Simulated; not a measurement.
Starting geometry of a relaxation of a model of amorphous Si16O36 on diamond (111), as a machine-learned potential (CHGNet) left it. It is a model cell: composition and starting density were chosen by hand.

```
CELL_PARAMETERS angstrom
      7.57640     0.00000     0.00000
      0.00000     8.74847     0.00000
      0.00000     0.00000    22.55478
ATOMIC_POSITIONS crystal
  C  0.16177 0.07801 0.01896
  C  0.99722 0.32579 0.01836
  C  0.16361 0.57634 0.01832
  C  0.99416 0.82597 0.01805
  C  0.49519 0.07671 0.01915
  C  0.33232 0.32447 0.01170
  C  0.49871 0.57762 0.01256
  C  0.31968 0.83084 0.01029
  C  0.82654 0.08248 0.01431
  C  0.67232 0.32526 0.01771
  C  0.83075 0.57066 0.01354
  C  0.65993 0.82173 0.00974
  C  0.99738 0.99234 0.03322
  C  0.16252 0.24224 0.03410
  C  0.00076 0.49179 0.03469
  C  0.15848 0.74263 0.03433
  C  0.32687 0.99678 0.03455
  C  0.49987 0.24066 0.03531
  C  0.32886 0.49436 0.03246
  C  0.49120 0.74536 0.03371
  C  0.65903 0.99342 0.03386
  C  0.83563 0.24528 0.04054
  C  0.66504 0.49259 0.03755
  C  0.83168 0.74254 0.03309
  C  0.99724 0.99531 0.10494
  C  0.16658 0.24568 0.10508
  C  0.99778 0.49575 0.10530
  C  0.16460 0.74577 0.10482
  C  0.33095 0.99434 0.10523
  C  0.49848 0.24562 0.10530
  C  0.33215 0.49494 0.10365
  C  0.49534 0.74636 0.10337
  C  0.66476 0.99303 0.10433
  C  0.83261 0.24459 0.10793
  C  0.66440 0.49597 0.10591
  C  0.82987 0.74433 0.10375
  C  0.00045 0.16163 0.12862
  C  0.16596 0.41265 0.12739
  C  0.99762 0.66269 0.12726
  C  0.16448 0.91219 0.12785
  C  0.33236 0.16211 0.12791
  C  0.49763 0.41257 0.12771
  C  0.33119 0.66200 0.12689
  C  0.49766 0.91190 0.12743
  C  0.66489 0.16105 0.12825
  C  0.83197 0.41314 0.12883
  C  0.66332 0.66346 0.12700
  C  0.83138 0.91127 0.12712
  C  0.00115 0.16379 0.19691
  C  0.16706 0.41464 0.19610
  C  0.99932 0.66459 0.19584
  C  0.16668 0.91424 0.19651
  C  0.33365 0.16445 0.19654
  C  0.49954 0.41494 0.19637
  C  0.33312 0.66464 0.19590
  C  0.49940 0.91424 0.19628
  C  0.66595 0.16383 0.19663
  C  0.83326 0.41474 0.19688
  C  0.66568 0.66516 0.19586
  C  0.83264 0.91396 0.19593
  C  0.16807 0.08095 0.21961
  C  0.00094 0.33140 0.21920
  C  0.16657 0.58179 0.21882
  C  0.99979 0.83122 0.21891
  C  0.49983 0.08103 0.21951
  C  0.33365 0.33162 0.21927
  C  0.49978 0.58218 0.21914
  C  0.33340 0.83135 0.21952
  C  0.83340 0.08086 0.21904
  C  0.66629 0.33138 0.21917
  C  0.83287 0.58203 0.21884
  C  0.66612 0.83151 0.21918
  C  0.16942 0.08264 0.28804
  C  0.00251 0.33276 0.28747
  C  0.16811 0.58338 0.28752
  C  0.00111 0.83254 0.28743
  C  0.50142 0.08295 0.28807
  C  0.33493 0.33355 0.28785
  C  0.50122 0.58400 0.28796
  C  0.33487 0.83332 0.28856
  C  0.83472 0.08253 0.28735
  C  0.66763 0.33320 0.28752
  C  0.83443 0.58309 0.28725
  C  0.66729 0.83253 0.28783
  C  0.00256 0.99926 0.30966
  C  0.16987 0.24931 0.31041
  C  0.00099 0.50023 0.31003
  C  0.16794 0.75003 0.31096
  C  0.33635 0.00051 0.31191
  C  0.50184 0.24955 0.31072
  C  0.33493 0.50152 0.31055
  C  0.50051 0.75080 0.31170
  C  0.66752 0.99979 0.31047
  C  0.83466 0.25055 0.30969
  C  0.66882 0.49994 0.31015
  C  0.83519 0.74927 0.31000
  C  0.00010 0.00339 0.37979
  C  0.16822 0.25296 0.38154
  C  0.00568 0.49927 0.37966
  C  0.16734 0.75120 0.38003
  C  0.33834 0.00350 0.38117
  C  0.50403 0.25575 0.38039
  C  0.33579 0.49907 0.38173
  C  0.50542 0.75008 0.38242
  C  0.67416 0.99929 0.37990
  C  0.84107 0.25075 0.37905
  C  0.66723 0.50283 0.38101
  C  0.83290 0.75205 0.38082
  C  0.00385 0.16813 0.39519
  C  0.16977 0.41761 0.39626
  C  0.00153 0.66612 0.40125
  C  0.16921 0.92078 0.40224
  C  0.33824 0.17211 0.40449
  C  0.50323 0.41941 0.39656
  C  0.33260 0.66904 0.40583
  C  0.50667 0.91925 0.40506
  C  0.67513 0.16869 0.40195
  C  0.83765 0.41769 0.40230
  C  0.66914 0.66795 0.39693
  C  0.83729 0.91784 0.39551
  Si 0.15634 0.78313 0.50524
  Si 0.45962 0.04734 0.84242
  Si 0.89470 0.53333 0.51331
  Si 0.58856 0.60592 0.93320
  Si 0.26788 0.56109 0.85305
  Si 0.21290 0.44273 0.71913
  Si 0.64253 0.06212 0.62628
  Si 0.83076 0.77997 0.58191
  Si 0.96242 0.17427 0.71005
  Si 0.36316 0.30509 0.93025
  Si 0.12095 0.61962 0.61061
  Si 0.76661 0.31032 0.93835
  Si 0.51872 0.09957 0.49569
  Si 0.17666 0.86174 0.88517
  Si 0.35088 0.14160 0.71431
  Si 0.86202 0.09463 0.84421
  O  0.33552 0.89708 0.83792
  O  0.23122 0.57030 0.66769
  O  0.88624 0.11284 0.77276
  O  0.25747 0.51995 0.78304
  O  0.41670 0.14199 0.78273
  O  0.24748 0.72630 0.56868
  O  0.56313 0.38239 0.91577
  O  0.55763 0.13707 0.56521
  O  0.96988 0.86451 0.53867
  O  0.14959 0.08122 0.69995
  O  0.22603 0.40784 0.89217
  O  0.32142 0.67417 0.46631
  O  0.65362 0.79164 0.94735
  O  0.04267 0.48572 0.56334
  O  0.01492 0.98190 0.87377
  O  0.66794 0.01205 0.85013
  O  0.94517 0.70567 0.63644
  O  0.80632 0.53283 0.94593
  O  0.46457 0.62468 0.87422
  O  0.85667 0.27202 0.87150
  O  0.74077 0.63487 0.54425
  O  0.83770 0.40734 0.46603
  O  0.68025 0.88690 0.60774
  O  0.29257 0.84494 0.94814
  O  0.36439 0.32229 0.69844
  O  0.37954 0.13963 0.89984
  O  0.51505 0.92321 0.46928
  O  0.17095 0.93490 0.46305
  O  0.48688 0.04569 0.67461
  O  0.01870 0.35630 0.71712
  O  0.00356 0.65953 0.46760
  O  0.81740 0.14703 0.65602
  O  0.11560 0.68720 0.86917
  O  0.34388 0.18560 0.46866
  O  0.80731 0.11944 0.95466
  O  0.69188 0.16804 0.46306
```

Method: PBE, scalar-relativistic without spin-orbit coupling (plane waves to 420 eV, PAW). Sampling: a 2×2×1 Γ-centred mesh; Fermi-Dirac width 0.05 eV; no spin polarisation. The cell may change along c alone.

Bonds are counted up to C-C 1.78 Å, C-Si 2.19 Å, C-O 1.70 Å, Si-Si 2.60 Å, Si-O 2.22 Å, O-O 1.58 Å. Two cations that share two anions don't count as bonded, nor two that share one unless they lie closer than C-C 1.63 Å, C-Si 2.00 Å, Si-Si 2.38 Å.

Q: What does the relaxation do?

A: The energy falls by 9 meV/atom in 15 steps, and the largest force component goes from 2.10 to 0.022 eV/Å. The calculation finished and met its thresholds. The volume changes by -0.2 %, to 1492.2 Å³. Stress components of up to 2.4 GPa stay. Mean coordination at one set of cut-offs (metal atoms count anions alone where O, N, F or Cl are present; crystal and film together): C 3.92 to 3.92, Si 4.19 to 4.25, O 2.08 to 2.08.

Q: Which 12 atoms move most, and how (Å, apart from the cell's own change and a common shift)?

A: 
```csv
atom,dx,dy,dz
O138,0.28,-0.04,-0.11
Si132,0.28,0.05,0.09
O159,0.09,-0.16,0.21
O165,0.18,-0.08,0.19
O166,0.18,0.00,-0.17
O157,0.08,-0.17,0.15
O144,0.05,-0.21,0.09
O153,0.16,-0.14,0.10
Si128,0.07,-0.16,0.15
Si130,0.14,0.14,-0.12
O150,0.20,0.06,-0.09
O139,0.19,0.11,0.04
```
